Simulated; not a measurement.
The parent structure is Ag₃SI in the anti-perovskite structure (space group Pm-3m, No. 221; a = 4.8687 Å).

Levels (PAW): PBEsol (420 eV, no SOC); HSE06 (420 eV, no SOC).

Its gap is 0.71 eV with PBEsol and 1.83 eV with HSE06.

One thing is altered: a hydrostatic pressure of 3 GPa.

With PBEsol the gap becomes 0.80 eV.

Task: If the HSE06 correction stayed the same, what would the HSE06 gap be, and what does the HSE06 run give?

Result: A rigid correction of +1.12 eV gives 1.92 eV. The HSE06 run gives 1.96 eV, so the correction itself changes by +0.04 eV.

Single points use the geometry relaxed with PBEsol. HSE06 gaps are upper bounds (no full band path). With I present, leaving out spin-orbit coupling can change the band edges. Load acts through the strain it causes; cell and atoms are relaxed under it. No phonon test of stability was made.
